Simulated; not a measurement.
Worked sum: energy of one form of LiB(CN)4 over another

This concerns the energy of one form of LiB(CN)4 over another. The value is E(A) − E(B), in meV per atom.

A: LiB(CN)4 (P-43m), 10 atoms in the cell; this is a structure built by hand that this text hasn't matched to a measured one.
```yaml
crystal:
  lattice:
    - [5.54065, 0.00000, 0.00000]
    - [0.00000, 5.54065, 0.00000]
    - [0.00000, 0.00000, 5.54065]
  atoms:
    - { symbol: B, position: [0.00000, 0.00000, 0.00000] }
    - { symbol: Li, position: [0.50000, 0.50000, 0.50000] }
    - { symbol: C, position: [0.16566, 0.16566, 0.16566] }
    - { symbol: N, position: [0.28640, 0.28640, 0.28640] }
    - { symbol: C, position: [0.16566, 0.83434, 0.83434] }
    - { symbol: N, position: [0.28640, 0.71360, 0.71360] }
    - { symbol: C, position: [0.83434, 0.16566, 0.83434] }
    - { symbol: N, position: [0.71360, 0.28640, 0.71360] }
    - { symbol: C, position: [0.83434, 0.83434, 0.16566] }
    - { symbol: N, position: [0.71360, 0.71360, 0.28640] }
```

B: LiB(CN)4 (F-43m), 10 atoms in the cell; this is a structure built by hand that this text hasn't matched to a measured one.
```xyz
10
Lattice="0.0000 5.5255 5.5255 5.5255 0.0000 5.5255 5.5255 5.5255 0.0000" Properties=species:S:1:pos:R:3 pbc="T T T"
B      0.0000     0.0000     0.0000
Li     8.2883     8.2883     8.2883
C      6.4424     6.4424    10.1342
N      7.1112     7.1112     9.4654
C     10.1342     6.4424     6.4424
N      9.4654     7.1112     7.1112
C      6.4424    10.1342     6.4424
N      7.1112     9.4654     7.1112
C     10.1342    10.1342    10.1342
N      9.4654     9.4654     9.4654
```

Method: PAW, neutral cells at 0 K with nuclei at rest, on structures from PBE. The program runs with its default PAW set. Other levels take these structures. The lattices are those relaxed with PBE, so at other levels the solids can be strained. A dispersion term (D3(BJ), or D4 for r2SCAN) was computed beside these levels and is taken off wherever the name lacks it.

Total energies of the cells in eV, at zero smearing width. They compare only within one column; the weights balance every element.

```json
[
 {"cell": "A: LiB(CN)4 (P-43m)", "atoms": "10", "weight": "+1", "r2SCAN": "-2907.87033"},
 {"cell": "B: LiB(CN)4 (F-43m)", "atoms": "10", "weight": "−1", "r2SCAN": "-2907.73332"}
]
```

r2SCAN: (-2907.87033) − (-2907.73332) = -0.137 eV; dividing by 10 atoms gives -14 meV/atom.

What follows from the r2SCAN value: Against the thermal energy at 300 K, k_BT = 25.9 meV, the difference of 13.7 meV per atom is 0.53 k_BT. To turn the order at 1000 K, where k_BT = 86.2 meV, the higher one would need 0.16 k_B per atom more entropy.
